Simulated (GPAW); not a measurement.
Input and output of a self-consistent single point for Na (P6_3/mmc, 4 atoms in the cell) (GPAW).

Computed with PBE, GPAW PAW datasets PBE (gpaw-data 1.0.1) (plane waves; GPAW).

The change in words: lattice scaled by 0.98. Reference geometry:
```xyz
4
Lattice="4.6132 0.0000 0.0000 -2.3066 3.9952 0.0000 0.0000 0.0000 8.6601" Properties=species:S:1:pos:R:3 pbc="T T T"
Na     2.3066     1.3317     6.4951
Na     0.0000     2.6634     2.1650
Na     0.0000     0.0000     0.0000
Na     0.0000     0.0000     4.3301
```

Reference input (self-consistent single point, DFT PBE, plane waves, GPAW PAW datasets PBE (gpaw-data 1.0.1)): mode = pw; ecut = 850 eV; xc = PBE; kpts = 6 6 3; mesh shift (steps) = 0 0 0; occupations.name = fermi-dirac; occupations.width = 0.1 eV; nbands = -12; convergence.density = 1e-05 e/electron; symmetry.symmorphic = false; symmetry.tolerance = 0.0005; maxiter = 120. This run's input differs from it in these lines:

```diff
@@ -5,9 +5,9 @@
 atoms = Atoms(['Na', 'Na', 'Na', 'Na'],
-              cell=[[4.613210, 0.000000, 0.000000],
-                    [-2.306605, 3.995157, 0.000000],
-                    [0.000000, 0.000000, 8.660130]],
-              positions=[[2.306607, 1.331718, 6.495097],
-                         [-0.000002, 2.663439, 2.165033],
+              cell=[[4.520946, 0.000000, 0.000000],
+                    [-2.260473, 3.915254, 0.000000],
+                    [0.000000, 0.000000, 8.486927]],
+              positions=[[2.260475, 1.305083, 6.365195],
+                         [-0.000002, 2.610171, 2.121732],
                          [0.000000, 0.000000, 0.000000],
-                         [0.000000, 0.000000, 4.330065]],
+                         [0.000000, 0.000000, 4.243463]],
               pbc=True)
```

Log, with long lists cut:

```
     iter     time        total  log10-change:
                         energy   eigst   dens
iter:   1 --:--:--    -4.883441
iter:   2 --:--:--    -4.888727   -1.59  -1.67
iter:   3 --:--:--    -4.854059   -2.30  -1.69
iter:   4 --:--:--    -4.866111   -3.06  -2.17
iter:   5 --:--:--    -4.856411c  -3.27  -2.56
iter:   6 --:--:--    -4.853873c  -4.36  -2.92
iter:   7 --:--:--    -4.853913c  -5.54  -3.48
iter:   8 --:--:--    -4.853885c  -6.24  -3.52
iter:   9 --:--:--    -4.853885c  -7.52c -4.85
iter:  10 --:--:--    -4.853886c  -8.05c -4.86
iter:  11 --:--:--    -4.853886c  -8.68c -5.08c
Converged after 11 iterations.

Dipole moment: (0.000000, -0.000000, -0.000001) |e|*Ang

Energy contributions relative to reference atoms: (reference = -17674.441991)

Kinetic:         +6.768458
Potential:       -5.493950
External:        +0.000000
XC:              -5.974732
Entropy (-ST):   -0.054728
Local:           -0.126298
SIC:             +0.000000
--------------------------
Free energy:     -4.881250
Extrapolated:    -4.853886

Showing only first 2 kpts
 Kpt  Band  Eigenvalues  Occupancy
  0    12     -3.00549    2.00000
  0    13     -0.89254    1.99998
  0    14     -0.88177    1.99998
  0    15      4.87945    0.00000

  1    12     -2.76556    2.00000
  1    13     -2.05287    2.00000
  1    14      0.70172    0.02954
  1    15      2.66950    0.00000

Fermi level: 0.28169

No gap
No difference between direct/indirect transitions
Energy (eV): -4.853886

Forces in eV/Ang:
  0 Na    0.00000    0.00000   -0.00000
  1 Na    0.00000    0.00000    0.00000
  2 Na    0.00000    0.00000    0.00000
  3 Na   -0.00000    0.00000    0.00000

Stress tensor:
     0.000202    -0.000000     0.000000
     0.000000     0.000202     0.000000
     0.000000     0.000000    -0.010033
Stress (GPa, Voigt): [ 0.0324  0.0324 -1.6075  0.      0.     -0.    ]
```

The run converged in 11 iterations. GPAW prints stress with tension positive. Against the reference run the free energy goes up by 4.2 meV/atom and the pressure goes from 0.08 to 0.51 GPa.

The starting cell comes from a database of computed structures (which also holds hypothetical and non-ambient phases and stackings), without a prior relaxation at this level. For this run, on top of that: lattice scaled by 0.98.

Cost on one core of a shared machine: roughly 40 s.
